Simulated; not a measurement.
H2O on the (0001) surface of 4H silicon carbide (H on every top atom; a constructed slab, bottom: 1 H on 1 bottom sites), one in a cell of 33 Å², energies for each. Energies are against H2O(g), without zero-point or thermal terms; each row is named by its start.

Host crystal: 4H silicon carbide, with a band gap (PBE, scalar-relativistic without spin-orbit coupling).

Computed with PBE with D3(BJ) dispersion (plane waves to 420 eV, PAW).

Slab: 43 atoms, 10.8 Å thick at the start with caps and adatoms under the adsorbate (thin: gaps and levels are the slab's own); k 4x4x1, smearing 0.01 eV, dipole-corrected; 20 atoms held, the rest relaxed; each run with such symmetry as its start has; no spin, no spin-orbit, no U.

A negative adsorption energy means that the adsorbate is more stable on the surface than in its reference. Starts that drift may end in the same place. Heights count from the host atoms within 0.3 Å of the top one.

| starting site | E_ads (eV) | height (Å) | nearest host atom (Å) | bonded to | change of the vacuum step (eV) | lateral drift (Å) |
|---|---|---|---|---|---|---|
| top H | ___ | 2.68 | H 2.70 | none within bonding distance | 0.17 | 0.3 |
| hollow H-H-H over C at depth 2.1 Å | -0.14 | 2.25 | H 2.82 | none within bonding distance | 0.17 | 0.1 |
| hollow H-H-H over C at depth 7.2 Å | -0.14 | 2.26 | H 2.81 | none within bonding distance | 0.16 | 0.1 |
| bridge H-H (span 3.1 Å) | -0.14 | 2.27 | H 2.81 | none within bonding distance | 0.19 | 0.9 |

Question: What belongs in the gaps?

Answer: 
- top H, E_ads (eV): -0.10
